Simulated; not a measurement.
A structure of Cd(S,Se) alloy cell Cd2SSe (zinc blende start) off equilibrium:

```
CELL_PARAMETERS angstrom
      0.00000     6.07810     6.07845
      6.07845     0.00000     6.07845
      6.07845     6.07810     0.00000
ATOMIC_POSITIONS crystal
  Cd 0.99288 0.00712 0.99288
  Cd 0.00712 0.99288 0.50712
  Cd 0.99288 0.50712 0.99288
  Cd 0.00712 0.49288 0.50712
  Cd 0.50712 0.99288 0.00712
  Cd 0.49288 0.00712 0.49288
  Cd 0.50712 0.49288 0.00712
  Cd 0.49288 0.50712 0.49288
  Se 0.12500 0.12500 0.12500
  S  0.12500 0.12500 0.62500
  Se 0.12500 0.62500 0.12500
  S  0.12500 0.62500 0.62500
  S  0.62500 0.12500 0.12500
  Se 0.62500 0.12500 0.62500
  S  0.62500 0.62500 0.12500
  Se 0.62500 0.62500 0.62500
```

All values below come from PBE (plane waves to 420 eV, PAW). Spin–orbit coupling is left out. Its k-point mesh 4×4×4, Fermi–Dirac width 0.01 eV.

What forces act on the atoms (eV/Å, in the order given), and what is the pressure?


| atom | Fx | Fy | Fz |
|---|---|---|---|
| Cd1 | 0.000 | 0.106 | 0.000 |
| Cd2 | 0.000 | -0.106 | 0.000 |
| Cd3 | 0.000 | 0.106 | 0.000 |
| Cd4 | 0.000 | -0.106 | 0.000 |
| Cd5 | 0.000 | -0.106 | 0.000 |
| Cd6 | 0.000 | 0.106 | 0.000 |
| Cd7 | 0.000 | -0.106 | 0.000 |
| Cd8 | 0.000 | 0.106 | 0.000 |
| Se9 | 0.000 | 0.000 | 0.000 |
| S10 | 0.000 | 0.000 | 0.000 |
| Se11 | 0.000 | 0.000 | 0.000 |
| S12 | 0.000 | 0.000 | 0.000 |
| S13 | 0.000 | 0.000 | 0.000 |
| Se14 | 0.000 | 0.000 | 0.000 |
| S15 | 0.000 | 0.000 | 0.000 |
| Se16 | 0.000 | 0.000 | 0.000 |

Pressure: -0.43 GPa.
